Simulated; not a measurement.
Consider the strain energy of BaTiO3, cell A over cell B. The value is E(A) − E(B), in meV per atom.

A: BaTiO3 (P4mm), 5 atoms in the cell, strained: lattice held at the given values; spin state with PBE: run without spin, k-point mesh 8×8×7 on the run's own vectors.
```
CELL_PARAMETERS angstrom
      3.91057     0.00000     0.00000
      0.00000     3.91057     0.00000
      0.00000     0.00000     4.19485
ATOMIC_POSITIONS crystal
  Ba 0.50000 0.50000 0.59000
  Ti 0.00000 0.00000 0.10816
  O  0.00000 0.50000 0.05964
  O  0.50000 0.00000 0.05964
  O  0.00000 0.00000 0.54255
```

B: BaTiO3 (P4mm), 5 atoms in the cell, strained: lattice held at the given values; spin state with PBE: run without spin, k-point mesh 8×8×7 on the run's own vectors.
```xyz
5
Lattice="3.9904 0.0000 0.0000 0.0000 3.9904 0.0000 0.0000 0.0000 4.1027" Properties=species:S:1:pos:R:3 pbc="T T T"
Ba     1.9952     1.9952     2.4007
Ti     0.0000     0.0000     0.4187
O      0.0000     1.9952     0.2562
O      1.9952     0.0000     0.2562
O      0.0000     0.0000     2.2478
```

All numbers come from an electronic-structure code, plane waves with PAW, the program's default PAW set, cutoff 420 eV, 500 eV for r2SCAN. The structures are at rest with PBE, within the held lattices; other levels are single points on them. HSE06 runs on coarser k-point meshes, mended by the PBE difference between the two meshes. Neutral cells; Fermi-Dirac smearing of at most 0.05 eV in the solids, energies taken to zero width. The lattices are those relaxed with PBE or held as stated, so at other levels the solids can be strained, which adds to the spread. A dispersion term (D3(BJ), or D4 for r2SCAN) was computed beside these levels and is taken off wherever the name lacks it. Static lattices, no vibrational contributions. The structures are the rest points that the relaxations reached, not proven lowest. The runs are scalar-relativistic, without spin-orbit coupling.

Levels: PBE, LDA, RPBE, r2SCAN, HSE06, HSE06+D3(BJ).

Do the levels agree on which is lower?

BaTiO3 (P4mm) (B): PBE (10), RPBE (17), r2SCAN (5); BaTiO3 (P4mm) (A): LDA (-9), HSE06+D3(BJ) (-7); too close to call: HSE06 (0) (values in meV/atom; within 2 meV/atom of zero counts as too close to call). The levels span 26 meV/atom, from LDA (-9) to RPBE (17). They disagree on the sign.
